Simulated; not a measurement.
Base system: CrCuO2 in the chalcopyrite structure (space group I-42d, No. 122; a = 4.488 Å, c = 9.456 Å; ferromagnetic; a hypothetical phase, not in the database extracts checked).

The values are results of plane-wave PAW DFT at the PBE level (unnamed code 420 eV), no SOC, not measurements.

For the base:

| Quantity | Result |
|---|---|
| Volume per atom | 11.91 Å³ |

Now apply this change: spin polarisation is switched off and the cell is relaxed again.

Problem. How does this affect the volume per atom?

Solution. The volume per atom drops by 0.45 Å³ (11.91 Å³ → 11.46 Å³).

Problem. Predict the new energy relative to the base.

Solution. The energy grows by 0.14 eV/atom.

Other magnetic orders, which the real material may have, were not ruled out. No phonon test of stability was made. No Hubbard U is applied, and correlation can decide whether such a compound is a metal. Spin-polarised in the final run: base; the other runs are not.
